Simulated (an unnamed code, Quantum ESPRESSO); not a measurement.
An unnamed-code input for a self-consistent single point of YbCdNi4 (F-43m, 6 atoms in the cell) (DFT, LDA (PW92), plane waves, PAW files made with PBE):

Unnamed-code input:
```yaml
crystal:
  lattice:
    - [-2.44150500, 2.44150500, 3.45281500]
    - [2.44150500, -2.44150500, 3.45281500]
    - [2.44150500, 2.44150500, -3.45281500]
  atoms:
    - { symbol: Yb, position: [0.25000000, 0.75000000, 0.50000000] }
    - { symbol: Cd, position: [0.00000000, 0.00000000, 0.00000000] }
    - { symbol: Ni, position: [0.12515000, 0.37505000, 0.75010000] }
    - { symbol: Ni, position: [0.62495000, 0.37505000, 0.24990000] }
    - { symbol: Ni, position: [0.62495000, 0.87485000, 0.24990000] }
    - { symbol: Ni, position: [0.62495000, 0.37505000, 0.75010000] }
kpoints:
  mp_grid: { grid: [8, 8, 8] }
hamiltonian:
  xc: lda
  pseudopotentials: { paw: { folder: ./paw }, kind: paw }
scf:
  occupations: { method: gaussian, width: 0.0073 Ry }
output:
  forces: true
  eigenvalues: true
  stress: true
```

Q: Write the same calculation as an input for Quantum ESPRESSO.

A: This is the input that was run; spellings and numerical settings could be chosen otherwise.

```fortran
&control
    calculation = 'scf',
    prefix = 'scf',
    outdir = './tmp',
    pseudo_dir = './',
    tprnfor = .true.,
    tstress = .true.,
/
&system
    ibrav = 2,
    celldm(1) = 13.049735519,
    nat = 6,
    ntyp = 3,
    ecutwfc = 50,
    ecutrho = 400,
    occupations = 'smearing',
    smearing = 'gaussian',
    degauss = 0.0073499,
    input_dft = 'pz',
/
&electrons
    conv_thr = 1.0e-11,
/
ATOMIC_SPECIES
Yb   173.0540  Yb.GGA-PBE-paw-v1.0.UPF
Cd   112.4140  Cd.pbe-dn-rrkjus_psl.0.3.1.UPF
Ni    58.6934  ni_pbe_v1.4.uspp.F.UPF
ATOMIC_POSITIONS angstrom
Yb   -1.726405661    1.726405661    1.726405661
Cd    0.000000000    0.000000000    0.000000000
Ni   -2.589953773    0.862857550   -0.862857550
Ni   -0.862857550   -0.862857550    2.589953773
Ni   -0.862857550    0.862857550    4.315668872
Ni   -2.589953773   -0.862857550    0.862857550
K_POINTS automatic
8 8 8  0 0 0
```

Basis settings and potentials, where a program has them, do not carry over. This input uses DFT, LDA (PZ), plane waves, SSSP 1.1.2 efficiency (PBE) pseudopotentials. LDA parametrisations can differ slightly between programs. The width in Ry is rounded to four decimals.

The starting cell comes from a database of computed structures (which also holds hypothetical and non-ambient phases and stackings), without a prior relaxation at this level.
